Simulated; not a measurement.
System: Ca(OH)2 (P-3m1, No. 164). Method: r²SCAN+rVV10 (PAW).

Settings: plane-wave cutoff 560 eV, 12×12×8 k mesh (along the axes of the cell as run), Fermi–Dirac smearing 0.01 eV, scalar-relativistic PAW data made under PBE.

Computed at the level's own relaxed cell.

```
CaH2O2
1.0
    1.78389    -3.08979     0.00000
    1.78389     3.08979     0.00000
    0.00000     0.00000     4.76152
Ca H O
1 2 2
Direct
  0.00000   0.00000   0.00000
  0.33333   0.66667   0.55739
  0.66667   0.33333   0.44261
  0.33333   0.66667   0.75974
  0.66667   0.33333   0.24026
```

Q: List the 13 lowest band energies at Γ above −25 eV (eV, relative to the valence band maximum), grouping those that round alike.

A: At Γ: -19.23, -18.40, -18.39 (×2), -16.93, -5.64, -3.49, -1.18 (×2), 0.00 (×2), 4.92, 8.23.
